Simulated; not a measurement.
Consider Fe in the bcc (W type) structure (space group Im-3m, No. 229; ferromagnetic; relaxed with 0.1 eV smearing).

```xyz
1
Lattice="-1.4158 1.4158 1.4158 1.4158 -1.4158 1.4158 1.4158 1.4158 -1.4158" Properties=species:S:1:pos:R:3 pbc="T T T"
Fe     0.0000     0.0000     0.0000
```

Cartesian axes are those of the cell as printed.

Level of theory: Kohn–Sham DFT with the PBE functional, run with PAW and 420 eV plane waves, scalar-relativistic without spin-orbit coupling, earlier PAW set.

Base values:

The volume per atom is 11.35 Å³ and the pressure comes out as 0.0 GPa.

Perturbation: biaxial strain −0.57 %, plane normal [111], relaxed out of plane (Cartesian); in-plane vectors clamped, the third vector and the atoms free.

**Question.** What does the calculation give for the volume per atom after the change?

**Answer.** The volume per atom drops by 0.08 Å³, from 11.35 Å³ to 11.27 Å³.

**Question.** What happens to the pressure?

**Answer.** The pressure (mean of the normal stresses, compression positive) goes from zero to 1.5 GPa.

**Question.** What happens to the energy relative to the base?

**Answer.** The energy rises by 0.9 meV/atom.

Other magnetic orders, which the real material may have, were not ruled out. No phonon test of stability was made.
